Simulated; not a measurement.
Pressure series in ZnSnP2

Consider ZnSnP2 in the chalcopyrite structure (space group I-42d, No. 122; a = 5.6503 Å, c = 11.3254 Å).

Cell and atoms are relaxed at each pressure.

Levels (PAW): r2SCAN (500 eV, no spin-orbit coupling); HSE06 (420 eV, without spin-orbit coupling).

Band gaps by level, all at the geometries relaxed with r2SCAN:

```json
[
 {"case": "base", "r2SCAN": "1.25 eV", "HSE06": "1.68 eV"},
 {"case": "pressure −2 GPa", "r2SCAN": "1.10 eV", "HSE06": "1.52 eV"},
 {"case": "pressure −1 GPa", "r2SCAN": "1.18 eV", "HSE06": "1.60 eV"},
 {"case": "pressure 4.2 GPa", "r2SCAN": "1.47 eV", "HSE06": "1.88 eV"},
 {"case": "pressure 9 GPa", "r2SCAN": "1.37 eV", "HSE06": "1.77 eV"},
 {"case": "pressure 18 GPa", "r2SCAN": "1.19 eV", "HSE06": "1.56 eV"},
 {"case": "pressure 45 GPa", "r2SCAN": "0.72 eV", "HSE06": "1.07 eV"},
 {"case": "pressure 60 GPa", "r2SCAN": "0.49 eV", "HSE06": "0.83 eV"}
]
```

Single points use the geometry relaxed with r2SCAN. The hybrid gap comes from the SCF mesh plus the semilocal run's edge points and a few special points and is an upper bound. Load acts through the strain it causes; cell and atoms are relaxed under it. Stability against distortions was not tested. No other phases were tried under pressure.
